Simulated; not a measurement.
CsPbCl3 under load (cubic perovskite without octahedral tilts, strained to space group R-3m), PBEsol with spin-orbit coupling, rigid bands. Condition of this run: uniaxial stress along [111] of 1 GPa (compression positive) (the target of the relaxation). Band gap 0.55 eV, N_c = 1.39e18 cm⁻³ and N_v = 1.17e18 cm⁻³ at 300 K, conductivity masses of 0.159 mₑ (electrons) and 0.139 mₑ (holes). Take k_BT = 0.02585 eV.

Problem. What thermal injection velocity √(2k_BT/πm) limits a ballistic channel?

Solution. 1.35e7 cm/s for electrons and 1.44e7 cm/s for holes, a ratio of √(m_h/m_e) = 0.935, for dilute carriers.

Problem. Find the intrinsic carrier density and the intrinsic Fermi level.

Solution. n_i = √(N_c N_v) exp(−E_g/2k_BT) = 1.28e18 × exp(−10.64) = 3.1e13 cm⁻³. The level lies (k_BT/2) ln(N_v/N_c) = -2 meV from mid-gap (positive towards the conduction band). Each 0.1 eV added to the gap lowers n_i by a factor of 6.9.

Rigid bands with the computed gap, which at this level is far below the measured one, so the real n_i is many orders of magnitude lower; masses take one relaxation time for all states.
